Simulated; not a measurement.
The parent structure is Nb in the bcc (W type) structure (space group Im-3m, No. 229).

```
Nb
1.0
   -1.65135     1.65135     1.65135
    1.65135    -1.65135     1.65135
    1.65135     1.65135    -1.65135
Nb
1
Direct
  0.00000   0.00000   0.00000
```

The other end (x = 1) is Y in the bcc (W type) structure (space group Im-3m, No. 229; the high-temperature phase of Y, which is hcp at ambient conditions): 33.62 Å³/atom, gap zero.

The values are results of r2SCAN, no spin-orbit coupling, not measurements.

Before the change:

```
Item                               Result
-----------------------------  ----------
Shortest interatomic distance  5.405 bohr
```

Modification: Y replaces 25.0 % of the Nb, ordered in a cell of 4 atoms (starting symmetry Cmmm) and fully relaxed.

Tabulated Pauling electronegativity and covalent radius: Nb 1.60, 1.64 Å; Y 1.22, 1.90 Å.

Starting cell:

```xyz
4
Lattice="-1.7629 1.7629 -1.7629 1.7629 -1.7629 -1.7629 -7.0515 -7.0515 0.0000" Properties=species:S:1:pos:R:3 pbc="T T T"
Nb     0.0000     0.0000     0.0000
Y     -5.2886    -5.2886    -1.7629
Nb    -3.5257    -3.5257     0.0000
Nb    -1.7629    -1.7629    -1.7629
```

### Question
How does this affect the shortest interatomic distance?

### Answer
The shortest interatomic distance decreases by 0.268 bohr, from 5.405 bohr to 5.137 bohr.

### Question
Predict the new mixing energy.

### Answer
The mixing energy comes out as +0.24 eV/atom (to 0.01 eV only: unlike meshes or grids) (against bcc Nb and bcc Y, not the ambient hcp Y).

Each cell is one ordered arrangement of few atoms, which overstates ordering effects compared with a random alloy. Whether these cells are dynamically stable was not tested. All final runs are without spin polarisation. Y has a high density of states at the Fermi level and may be magnetic at this level.
